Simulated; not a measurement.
The reference is InP in the zinc blende structure (space group F-43m, No. 216; a = 5.9594 Å). Axes: x, y, z lie along the cube axes.

Calculations: PBE, scalar-relativistic without spin-orbit coupling.

Now apply this change: the cell is compressed by 1.09 % along x with no lateral relaxation, atoms relaxed at fixed cell.

Predict the stress tensor and what it implies for the stiffness.

Stress of the strained cell less that of the base (GPa, compression positive):
```
   0.96    0.00    0.00
   0.00    0.52    0.00
   0.00    0.00    0.52
```

Then −Δσ_ii/ε with ε = -0.0109 gives relaxed-ion elastic constants: C11 ≈ 88 GPa, C12 ≈ 48 GPa and C13 ≈ 48 GPa.

Whether these cells are dynamically stable was not tested.
